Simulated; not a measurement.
Start from Pb in the fcc (Cu type) structure (space group Fm-3m, No. 225; a = 4.934 Å; relaxed with 0.1 eV smearing). Axes: x, y, z lie along the cube axes.

The values are results of PBEsol (PAW; 420 eV plane waves; spin-orbit coupling left out), not measurements.

The change: the cell is scaled by 1.0100 in all directions; the atoms relax in the strained cell.

Task: Predict the stress tensor and what it implies for the stiffness.

Result: Stress of the strained cell less that of the base (GPa, compression positive):
```
   -1.3     0.0     0.0
    0.0    -1.3     0.0
    0.0     0.0    -1.3
```

Then B = −ΔP/(ΔV/V₀) with ΔV/V₀ = 0.0303 gives secant stiffness values (nonlinear terms included at this strain): B ≈ 43 GPa.

Whether these cells are dynamically stable was not tested.
